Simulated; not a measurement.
The parent structure is AlAs in the zinc blende structure (space group F-43m, No. 216; a = 5.6743 Å).

Levels (PAW, earlier PAW set): PBEsol (420 eV, spin-orbit coupling left out); HSE06 (420 eV, scalar-relativistic without spin-orbit coupling).

Its gap is 1.34 eV with PBEsol and 2.09 eV with HSE06.

The change: every lattice vector is shortened by 1.79 %; the atoms relax in the strained cell.

With PBEsol the gap becomes 1.25 eV.

If the HSE06 correction stayed the same, what would the HSE06 gap be, and what does the HSE06 run give?

A rigid correction of +0.75 eV gives 2.00 eV. The HSE06 run gives 2.00 eV, so the two effects roughly add.

Single points use the geometry relaxed with PBEsol. HSE06 was sampled on its mesh, a few special points and the semilocal edge points, so its gap is an upper bound. No phonon test of stability was made.
